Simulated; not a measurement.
The starting structures come from a database of crystals and need not be the phases stable at ambient conditions.

The decay constant κ of evanescent states in the gap governs leakage through a thin film.

Consider the following.

```
CELL_PARAMETERS angstrom
      4.71445     0.00000     0.00000
     -2.35723     4.08283     0.00000
      2.35723     1.36094     3.84933
ATOMIC_POSITIONS crystal
  Ba 0.00000 0.00000 0.00000
  Se 0.00000 0.50000 0.50000
```

The cell is taken as given.

Transport runs along the normal of the first two printed cell vectors, the (111) plane of the conventional cell.

No gap correction and no spin-orbit coupling; mid-gap is the computed energy nearest the middle.

**Question.** Give the band gap and the smallest decay constant κ at mid-gap that r2SCAN yields.

**Answer.** Gap 2.40 eV on a 10×10×10 mesh; κ = 0.244 1/Å, at the zone centre.
